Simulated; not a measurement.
**MgTe (model structure, started from the NiAs type, P6₃/mmc, No. 194, 4 atoms in the cell)**

Calculation: PBEsol (PAW).

Run with plane-wave cutoff 500 eV, 12×12×8 k mesh (along the axes of the cell as run), Fermi–Dirac smearing 0.05 eV, scalar-relativistic PAW data made under PBE.

Cell (relaxed at this level):

MgTe is modelled in the hexagonal space group P6₃/mmc (No. 194), the NiAs type structure, Pearson symbol hP4. Conventional cell: a = 4.179 Å, b = 4.179 Å, c = 6.815 Å, α = 90.00°, β = 90.00°, γ = 120.00°. Mg on 2a has 6 Te at 2.954 Å (octahedral). Te on 2c sees 6 Mg at 2.954 Å (trigonal prismatic). (Neighbours: up to the widest gap in distance over summed covalent radii, below 1.35, at either atom; cation-cation and far metal-metal contacts left out.)

```
Item                           Result
--------  ---------------------------
band gap  0.84 eV (on the SCF k mesh)
```

Note: the relaxation could raise the start's symmetry but not lower it, so the cell can be a saddle point.

Spin–orbit coupling is not included; with these elements it can move the gap by several tenths of an eV or more.

Computed values are for the static lattice.

It cost around 110 core-seconds (rough) of CPU time.

A model structure was made by putting elements into a prototype or built by hand; it is no filed structure, need not be a known phase, and can be a saddle point held by its symmetry.
